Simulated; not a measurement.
BP under load (space group I-4m2), PBEsol with spin-orbit coupling, rigid bands. Condition of this run: uniaxial stress zz = 2 GPa (compression positive) (the target of the relaxation). Band gap 0.99 eV, N_c = 1.45e19 cm⁻³ and N_v = 9.37e18 cm⁻³ at 300 K, conductivity masses along z (a = (0.00, 2.26, 2.25) Å; b = (2.26, 0.00, 2.25) Å; c = (2.26, 2.26, 0.00) Å) of 1.15 mₑ (electrons) and 0.460 mₑ (holes). Take k_BT = 0.02585 eV.

Task: What thermal injection velocity √(2k_BT/πm) limits a ballistic channel along the direction named?

Result: 5.02e6 cm/s for electrons and 7.93e6 cm/s for holes, a ratio of √(m_h/m_e) = 0.632, for dilute carriers.

Task: A film of it is 3 nm thick, with its normal along the direction named. Estimate the confinement energies in an infinite well.

Result: ħ²π²/(2m t²) = 0.376 eV·nm²/(m/mₑ × t²) gives 36.3 meV for electrons and 90.8 meV for holes, so the gap would widen to about 1.12 eV. Finite barriers and nonparabolic bands lower this, and with several valleys or bands the heaviest mass along the normal sets the lowest level, not this average.

Task: What built-in voltage has an abrupt junction with N_A = 1e16 and N_D = 1e17 cm⁻³, all dopants ionised?

Result: V_bi = E_g/e − (k_BT/e) ln(N_c N_v/(N_A N_D)) = 0.99 − 0.02585 × 11.82 = 0.68 V, for the computed gap.

Rigid bands with the computed gap; masses take one relaxation time for all states.
